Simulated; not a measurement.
The work function (top / bottom face where they differ) in a series of structures.

Cell A: a slab of Zr (hcp, P6₃/mmc) cut along (0001), 36 atoms, hexagonal cell of 9.69 Å (81.4 Å²), symmetry P-3m1 within 0.02 Å, 7.6 Å thick under 16 Å of vacuum, in-plane vectors held at the crystal's; planes from bottom to top: Zr9 × 4; all atoms within 0.5 Å of the crystal's sites, so no reconstruction; spin state with PBE: run without spin, k-point mesh 5×5×1.
```
Zr
1.0
    9.69273     0.00000     0.00000
    4.84637     8.39415     0.00000
    0.00000     0.00000    23.74937
Zr
36
Direct
  0.88889   0.22222   0.34061
  0.22222   0.22222   0.34061
  0.55556   0.22222   0.34061
  0.88889   0.55556   0.34061
  0.22222   0.55556   0.34061
  0.55556   0.55556   0.34061
  0.88889   0.88889   0.34061
  0.22222   0.88889   0.34061
  0.55556   0.88889   0.34061
  0.00000   0.00000   0.44336
  0.33333   0.00000   0.44336
  0.66667   0.00000   0.44336
  0.00000   0.33333   0.44336
  0.33333   0.33333   0.44336
  0.66667   0.33333   0.44336
  0.00000   0.66667   0.44336
  0.33333   0.66667   0.44336
  0.66667   0.66667   0.44336
  0.88889   0.22222   0.55664
  0.22222   0.22222   0.55664
  0.55556   0.22222   0.55664
  0.88889   0.55556   0.55664
  0.22222   0.55556   0.55664
  0.55556   0.55556   0.55664
  0.88889   0.88889   0.55664
  0.22222   0.88889   0.55664
  0.55556   0.88889   0.55664
  0.00000   0.00000   0.65939
  0.33333   0.00000   0.65939
  0.66667   0.00000   0.65939
  0.00000   0.33333   0.65939
  0.33333   0.33333   0.65939
  0.66667   0.33333   0.65939
  0.00000   0.66667   0.65939
  0.33333   0.66667   0.65939
  0.66667   0.66667   0.65939
```

Cell B: a slab of Zr (hcp, P6₃/mmc) cut along (0001), 37 atoms, hexagonal cell of 9.69 Å (81.4 Å²), symmetry P3m1 within 0.02 Å, 9.8 Å thick under 16 Å of vacuum, in-plane vectors held at the crystal's; planes from bottom to top: Zr9 × 4 | Sn; added, foreign or displaced atoms, above the top plane: Sn bound to 3 Zr at 2.98 Å; spin state with PBE: run without spin, k-point mesh 5×5×1.
```
SnZr36
1.0
    9.69273     0.00000     0.00000
    4.84637     8.39415     0.00000
    0.00000     0.00000    26.10890
Zr Sn
36 1
Direct
  0.89078   0.22127   0.30907
  0.22127   0.22127   0.30907
  0.55683   0.21968   0.30955
  0.88885   0.55564   0.31098
  0.21968   0.55683   0.30955
  0.55683   0.55683   0.30955
  0.88885   0.88885   0.31098
  0.22127   0.89078   0.30907
  0.55564   0.88885   0.31098
  0.99966   0.99966   0.40352
  0.33401   0.99966   0.40352
  0.66705   0.99924   0.40491
  0.99966   0.33401   0.40352
  0.33323   0.33323   0.40176
  0.66688   0.33323   0.40176
  0.99924   0.66705   0.40491
  0.33323   0.66688   0.40176
  0.66705   0.66705   0.40491
  0.89300   0.22017   0.50383
  0.22017   0.22017   0.50383
  0.55693   0.21947   0.50482
  0.88943   0.55447   0.51019
  0.21947   0.55693   0.50482
  0.55693   0.55693   0.50482
  0.88943   0.88943   0.51019
  0.22017   0.89300   0.50383
  0.55447   0.88943   0.51019
  0.00268   0.00268   0.60127
  0.32798   0.00268   0.60127
  0.66382   0.00570   0.60404
  0.00268   0.32798   0.60127
  0.33094   0.33094   0.59687
  0.67145   0.33094   0.59687
  0.00570   0.66382   0.60404
  0.33094   0.67145   0.59687
  0.66382   0.66382   0.60404
  0.44444   0.44444   0.68447
```

Plane-wave PAW calculations with the program, its PAW set soft_1, cutoff 420 eV, 500 eV for r2SCAN. The structures are at rest with PBE, within the held lattices; other levels are single points on them. Neutral cells; Fermi-Dirac smearing of at most 0.10 eV in the solids, energies taken to zero width. The lattices are those relaxed with PBE, so at other levels the solids can be strained, which adds to the spread. Larger cells are relaxed from a start prepared with the learned potential CHGNet, on a coarser mesh till forces fall under 0.03 eV/Å, which some starts already meet. The structures are the rest points that the relaxations reached, not proven lowest. The runs are scalar-relativistic, without spin-orbit coupling. Values are for these cell sizes. A dispersion term ran beside these levels; it doesn't touch the electrons. Vacuum level less Fermi level; the slabs are metallic.

Problem. Predict the work function (top / bottom face where they differ) (eV) of each cell with PBE.

Solution. 
| cell | PBE |
|---|---|
| A | 4.16 |
| B | 4.35 / 4.15 |

With PBE the top face's value of B exceeds that of A by 0.19 eV.

Problem. Does the picture change with the functional?

Solution. 
| system | r2SCAN |
|---|---|
| A | 4.25 |
| B | 4.47 / 4.24 |

With r2SCAN the top face's value of B exceeds that of A by 0.22 eV.
